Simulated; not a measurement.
A run: LiTaO3 with a change (strain tensor (xx, yy, zz, yz, xz, xy) = (+0.36, −1.48, −0.49, −0.20, −0.81, +0.39) %); DFT with r2SCAN, PAW potentials and a 500 eV plane-wave cutoff, scalar-relativistic without spin-orbit coupling.

Input:

Input:
```yaml
crystal:
  lattice:
    - [2.5462490166, 1.4615657262, 4.5541257211]
    - [-2.6088962285, 1.441789611, 4.5954757801]
    - [-0.0484502241, -2.9309571847, 4.5836976951]
  atoms:
    - { symbol: Li, position: [0.7048232554, 0.7048232554, 0.7048232554] }
    - { symbol: Li, position: [0.2048232554, 0.2048232554, 0.2048232554] }
    - { symbol: Ta, position: [0.9878609565, 0.9878609565, 0.9878609565] }
    - { symbol: Ta, position: [0.4878609565, 0.4878609565, 0.4878609565] }
    - { symbol: O, position: [0.6224983715, 0.8718616641, 0.2626657524] }
    - { symbol: O, position: [0.8718616641, 0.2626657524, 0.6224983715] }
    - { symbol: O, position: [0.2626657524, 0.6224983715, 0.8718616641] }
    - { symbol: O, position: [0.7626657524, 0.3718616641, 0.1224983715] }
    - { symbol: O, position: [0.3718616641, 0.1224983715, 0.7626657524] }
    - { symbol: O, position: [0.1224983715, 0.7626657524, 0.3718616641] }
basis: { ecutwfc: 500, ecutrho_ratio: 4, xc_grid: 4, fft_grid_basis: typed }
kpoints: { mp_grid: { grid: [8, 8, 8] } }
hamiltonian:
  xc: r2scan
  dispersion: none
  pseudopotentials: { kind: paw }
scf: { occupations: { method: fermi_dirac, width: 0.05 }, convergence: { dr2_threshold: 0.000000001 } }
relax: { f_tol: 0.005, max_steps: 50 }
output: { forces: true, stress: true }
checkpoint: { write: state.ck, write_every: 1000 }
```

Output (explanatory and most iteration lines left out):

```
Relaxation: its limit of steps is 50 (relax.max_steps)
Pseudopotential: Li, paw, valence charge 3
Pseudopotential: Ta, paw, valence charge 13
Pseudopotential: O, paw, valence charge 6
Crystal: 10 atoms, lattice volume = 103.417 Å³
Basis set: ecut = 500 eV, 2619 PW (Γ), exchange–correlation on 160×160×160 points (64 copies of the dense FFT grid, shifted against one another)
Bands: 44, of which v1, the nominal top of the filled ones, is band 34 counted from 1 (33 counted from 0)
Symmetry: 1 space group operations
Space group: P1 (ITA 1), of the structure as read, at distance tolerance 4.7e-5 Å
k-points: 260 of 512 (time reversal used)
Functional: x = r2scan, c = r2scan; τ floored in thin density (d = 2e-4 eV/Å³)
SCF iter   1: F=—  HF=-23724.055405 eV  |F-HF|=—  |Δ(HF+E_count)|=         —  Δρ=1.02e-2  dr2=1.21e-1  dr2_τ=5.57e-1  ethr=1.77e-3  ⟨swp⟩=6.1  Hψ=48981  notcnv=0  defer=47
SCF iter   2: F=—  HF=-23724.201095 eV  |F-HF|=—  |Δ(HF+E_count)|=   1.46e-1  Δρ=5.30e-3  dr2=1.21e-2  dr2_τ=5.88e-3  ethr=1.78e-4  ⟨swp⟩=2.0  Hψ=21359  notcnv=0  defer=1005
SCF 1 converged in 9 iterations: F = -23724.202534 eV  dr2 = 4.96e-10
relax step   1: F+E_penalty+E_count = -23724.20253380 eV  Δ(F+E_penalty+E_count) = +0.000e0 eV  max|allowed force component| = 5.088e-1 eV/Å  Δτ_max = 0.0000 Å  (9 SCF iters, accepted)
Crystal: 10 atoms, lattice volume = 103.417 Å³
SCF iter   1: F=—  HF=-23724.220382 eV  |F-HF|=—  |Δ(HF+E_count)|=         —  Δρ=2.24e-3  dr2=4.01e-3  dr2_τ=8.60e-2  ethr=5.44e-6  ⟨swp⟩=2.0  Hψ=34934  notcnv=0  defer=1007
SCF iter   2: F=—  HF=-23724.221635 eV  |F-HF|=—  |Δ(HF+E_count)|=   1.25e-3  Δρ=1.24e-3  dr2=1.25e-3  dr2_τ=9.55e-5  ethr=5.44e-6  ⟨swp⟩=2.0  Hψ=19524  notcnv=0  defer=1007
SCF 2 converged in 9 iterations: F = -23724.221469 eV  dr2 = 2.77e-10
relax step   2: F+E_penalty+E_count = -23724.22146889 eV  Δ(F+E_penalty+E_count) = -1.894e-2 eV  max|allowed force component| = 2.617e-1 eV/Å  Δτ_max = 0.0230 Å  (9 SCF iters, accepted)
Crystal: 10 atoms, lattice volume = 103.417 Å³
SCF iter   1: F=—  HF=-23724.225278 eV  |F-HF|=—  |Δ(HF+E_count)|=         —  Δρ=1.67e-3  dr2=2.77e-3  dr2_τ=4.39e-2  ethr=2.70e-5  ⟨swp⟩=3.0  Hψ=25024  notcnv=0  defer=1007
SCF iter   2: F=—  HF=-23724.227434 eV  |F-HF|=—  |Δ(HF+E_count)|=   2.16e-3  Δρ=9.32e-4  dr2=8.09e-4  dr2_τ=5.23e-5  ethr=4.08e-6  ⟨swp⟩=2.0  Hψ=20284  notcnv=0  defer=1007
SCF 3 converged in 8 iterations: F = -23724.227268 eV  dr2 = 9.62e-10
relax step   3: F+E_penalty+E_count = -23724.22726828 eV  Δ(F+E_penalty+E_count) = -5.799e-3 eV  max|allowed force component| = 1.350e-1 eV/Å  Δτ_max = 0.0171 Å  (8 SCF iters, accepted)
Crystal: 10 atoms, lattice volume = 103.417 Å³
SCF iter   1: F=—  HF=-23724.219376 eV  |F-HF|=—  |Δ(HF+E_count)|=         —  Δρ=2.66e-3  dr2=4.98e-3  dr2_τ=7.52e-2  ethr=5.81e-5  ⟨swp⟩=3.5  Hψ=25683  notcnv=0  defer=1007
SCF iter   2: F=—  HF=-23724.229477 eV  |F-HF|=—  |Δ(HF+E_count)|=   1.01e-2  Δρ=1.34e-3  dr2=1.06e-3  dr2_τ=1.15e-4  ethr=7.32e-6  ⟨swp⟩=2.0  Hψ=21349  notcnv=0  defer=1007
SCF 4 converged in 9 iterations: F = -23724.229400 eV  dr2 = 6.86e-11
relax step   4: F+E_penalty+E_count = -23724.22939998 eV  Δ(F+E_penalty+E_count) = -2.132e-3 eV  max|allowed force component| = 1.651e-1 eV/Å  Δτ_max = 0.0157 Å  (9 SCF iters, accepted)
Crystal: 10 atoms, lattice volume = 103.417 Å³
SCF iter   1: F=—  HF=-23724.227292 eV  |F-HF|=—  |Δ(HF+E_count)|=         —  Δρ=1.51e-3  dr2=2.04e-3  dr2_τ=1.45e-2  ethr=3.19e-5  ⟨swp⟩=2.2  Hψ=23012  notcnv=0  defer=1007
SCF iter   2: F=—  HF=-23724.229561 eV  |F-HF|=—  |Δ(HF+E_count)|=   2.27e-3  Δρ=8.38e-4  dr2=4.80e-4  dr2_τ=5.95e-5  ethr=3.01e-6  ⟨swp⟩=2.8  Hψ=21833  notcnv=0  defer=1007
SCF 5 converged in 8 iterations: F = -23724.229534 eV  dr2 = 2.98e-10
relax step   5: F+E_penalty+E_count = -23724.22953375 eV  Δ(F+E_penalty+E_count) = -1.338e-4 eV  max|allowed force component| = 8.765e-2 eV/Å  Δτ_max = 0.0144 Å  (8 SCF iters, accepted)
[...]
SCF iter   2: F=-23724.230361 eV  HF=-23724.230361 eV  |F-HF|=3.64e-11  |Δ(HF+E_count)|=    0.00e0  Δρ=4.81e-7  dr2=1.64e-10  dr2_τ=2.56e-11  ethr=1.24e-12  ⟨swp⟩=4.0  Hψ=33787  notcnv=0
SCF 9 converged in 2 iterations: F = -23724.230361 eV  dr2 = 1.64e-10
SCF converged after 2 iterations
Free energy (F): -23724.230361 eV
Internal energy: -23724.230361 eV  (E = F + TS)
E sigma→0 (E₀):  -23724.230361 eV
Fermi energy:    9.783029 eV
--- Forces (eV/Å), atoms counted from 1 ---
  atom   1  Li     0.00000557    -0.00125505     0.00031296
  atom   2  Li    -0.00165136     0.00096537     0.00023791
  atom   3  Ta     0.00044828     0.00253837    -0.00090975
  atom   4  Ta     0.00282031    -0.00149091     0.00012612
  atom   5  O     -0.00056728    -0.00100524     0.00028208
  atom   6  O      0.00069743    -0.00089585     0.00095998
  atom   7  O     -0.00041089    -0.00020834    -0.00032700
  atom   8  O      0.00044134     0.00032619    -0.00069663
  atom   9  O     -0.00067840     0.00111173     0.00022645
  atom  10  O     -0.00111925    -0.00009598    -0.00023389
--- Stress (GPa, compression-positive) ---
        0.416032      -0.786599       1.587237
       -0.786598       4.045329       0.548125
        1.587250       0.548130       2.580285
  P = ⅓ Tr σ = 2.3472 GPa (23.472 kbar)
--- Relaxed structure (8 steps of the walk, 8 accepted, 0 SCFs on fresh bases) ---
  atoms:
    - { symbol: Li, position: [0.7027369856600232, 0.7051337217303577, 0.7050323883806602] }
    - { symbol: Li, position: [0.2044615027534056, 0.2034559935973304, 0.20514243776224722] }
    - { symbol: Ta, position: [0.9944824965501275, 0.9829069363600066, 0.986102304876637] }
    - { symbol: Ta, position: [0.4930467963397666, 0.48875717280920367, 0.481724182905771] }
    - { symbol: O, position: [0.6175717591132115, 0.8755050676921747, 0.26394222971595244] }
    - { symbol: O, position: [0.8746521996925585, 0.266471905093566, 0.6173940620600951] }
    - { symbol: O, position: [0.2604854557421862, 0.6215823391419238, 0.8750327793880324] }
    - { symbol: O, position: [0.7605601960094276, 0.373574105576993, 0.1203091755839138] }
    - { symbol: O, position: [0.37423351985273196, 0.1192686458956958, 0.7674304446191482] }
    - { symbol: O, position: [0.11718908808656076, 0.7627641119027476, 0.3773099945075424] }
```

With Ta present, leaving out spin-orbit coupling can change the band edges. Stability against distortions was not tested. The cell was made from LiTaO3 (space group R3c, No. 161) by this change: strain tensor (xx, yy, zz, yz, xz, xy) = (+0.36, −1.48, −0.49, −0.20, −0.81, +0.39) %.
